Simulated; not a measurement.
Structure of amorphous Ge18O36 (periodic cell):

```xyz
54
Lattice="9.8942 0.0220 0.0196 0.0220 9.0842 -0.0325 0.0196 -0.0325 9.8081" Properties=species:S:1:pos:R:3 pbc="T T T"
Ge     0.2031     0.1320     8.6158
Ge     8.8261     8.9665     5.7678
Ge     3.0782     5.0122     8.6349
Ge     8.1032     1.2370     0.9653
Ge     4.6015     3.0048     4.2161
Ge     5.7600     4.0424     7.0542
Ge     2.3946     6.2813     3.4616
Ge     4.6156     7.4510     0.4122
Ge     4.8530     1.1476     1.9288
Ge     8.4646     3.0324     6.0041
Ge     0.7527     5.1083     6.1667
Ge     5.4310     6.0174     3.2120
Ge     2.6767     3.4884     1.9980
Ge     9.3554     6.4215     0.0666
Ge     0.4656     3.2244     0.1651
Ge     9.7805     7.9934     2.7266
Ge     7.1537     8.0337     8.3441
Ge     7.6334     5.7910     5.3492
O      9.1223     6.1180     6.3512
O      2.7809     5.2900     2.0422
O      0.9894     2.9797     1.8527
O      9.3238     0.4258     1.9501
O      2.9061     3.1200     3.7705
O      6.4594     0.7916     1.2405
O      2.1786     5.4593     7.1525
O      3.9692     8.7922     1.3885
O      7.8011     6.5872     9.0760
O      7.2606     3.0931     7.3407
O      1.6343     7.8042     2.9153
O      6.2556     5.6519     6.4872
O      6.9071     6.6700     3.9850
O      7.9817     4.1515     4.7251
O      2.3071     3.7859     9.6465
O      9.8572     4.8235     9.2955
O      8.5609     2.8387     0.5262
O      8.4126     1.4759     5.1923
O      3.3103     6.6045     9.3995
O      9.1364     7.9670     4.3732
O      4.0600     2.5721     1.2679
O      5.5251     4.2545     3.3357
O      0.3288     9.0057     6.8355
O      4.7410     3.0874     5.9608
O      5.1769     1.4014     3.6586
O      5.4956     8.1852     8.8231
O      1.2364     5.4555     4.5039
O      4.7330     4.3531     8.4401
O      0.2350     3.4223     6.4761
O      0.9324     1.6363     9.0556
O      4.0131     6.6923     4.0827
O      0.6206     7.6863     9.3669
O      7.3785     8.3005     6.6083
O      9.1731     6.5782     1.8274
O      8.2570     0.3098     9.0696
O      5.6280     6.4734     1.4970
```

These are PBE, scalar-relativistic without spin-orbit coupling (plane waves to 420 eV, PAW) values and carry that method's errors.

The cell was made by melting and quenching with the CHGNet potential and then relaxed with DFT. O atoms were pushed apart under 1.9 Å during the dynamics, to hinder bonds among them. The hot cell started wider than the set density and was brought back towards it in steps. It is the lowest in DFT energy of 2 quenches. It is a model cell: composition and starting density were chosen by hand, and all elements were melted together. No dispersion term was used. Its density started from a set value of 3.71 and ended at 3.55 g/cm³. The quench (nominally 84 K/ps over its main leg) was far faster than any real one, so the model tends to hold more defects than a real film. Values belong to this one cell and scatter from quench to quench. Volume and shape were free in the relaxation.

Neighbours within Ge-Ge 2.81 Å, Ge-O 2.34 Å, O-O 1.58 Å count as bonded. Two cations that share two anions don't count as bonded, nor two that share one unless they lie closer than Ge-Ge 2.57 Å.

Q: Give the coordination numbers, mean bond lengths and angles.

A: 
```
Quantity                                                          Value
---------------------------------  ------------------------------------
Mean coordination of Ge by anions            4.11 (16 with 4, 2 with 5)
Mean coordination of O                       2.06 (34 with 2, 2 with 3)
Mean Ge-O bond                     1.793 Å (spread 0.065 Å, 74 counted)
Bond angle at Ge                              mean 109.0°, spread 12.5°
Bond angle at O                               mean 126.0°, spread 12.2°
```

Q: Which atoms depart from the most common coordination of their element?

A: Ge13 has 5 (O21 1.77 Å, O20 1.81 Å, O39 1.81 Å, O23 1.82 Å, O33 2.22 Å); Ge15 has 5 (O21 1.78 Å, O34 1.83 Å, O48 1.86 Å, O35 1.88 Å, O33 1.94 Å); O33 has 3 (Ge3 1.77 Å, Ge15 1.94 Å, Ge13 2.22 Å); O53 has 3 (Ge17 1.90 Å, Ge1 1.90 Å, Ge4 1.93 Å).

Q: List the pairs of like atoms that count as bonded by the rules above.

A: There are none by these rules.
